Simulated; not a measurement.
## Step by step: formation energy of ZnS (wurtzite, P6₃mc) from the elements

This concerns the formation energy of ZnS (wurtzite, P6₃mc) from the elements. Reaction: S (Fddd) + Zn (hcp) → ZnS (wurtzite). A negative value means that the right-hand side lies lower. The value is per atom of the solid.

ZnS (wurtzite, P6₃mc), 4 atoms in the cell, strained: lattice held at the given values. Conventional cell: a = 3.8058 Å, b = 3.8058 Å, c = 6.2380 Å, α = 90.00°, β = 90.00°, γ = 120.00°.

Method: PAW, neutral cells at 0 K with nuclei at rest, on structures from PBE+D3(BJ). The program runs with its PAW set soft_1. Other levels take these structures. The lattices are those relaxed with PBE+D3(BJ) or held as stated, so at other levels the solids can be strained. Larger cells are relaxed from a start prepared with the learned potential CHGNet, on a coarser mesh till forces fall under 0.03 eV/Å, which some starts already meet. A dispersion term (D3(BJ), or D4 for r2SCAN) was computed beside these levels and is taken off wherever the name lacks it. Space groups of crystals are read within 0.01 Å.

Total energies of the cells in eV, at zero smearing width. They compare only within one column; the weights balance every element.

| cell | atoms | weight | r2SCAN |
|---|---|---|---|
| ZnS (wurtzite) | 4 | +16 | -8466.89413 |
| S (Fddd) | 32 | −1 | -28985.85268 |
| Zn (hcp) | 2 | −16 | -6651.35647 |

r2SCAN: 16 × (-8466.89413) − (-28985.85268) − 16 × (-6651.35647) = -62.750 eV; dividing by 64 atoms gives -0.98 eV/atom.

What follows from the r2SCAN value: A formula unit of ZnS has 2 atoms, so it forms with -0.9805 × 2 = -1.961 eV, or -189.2 kJ/mol at 96.485 kJ/mol per eV.
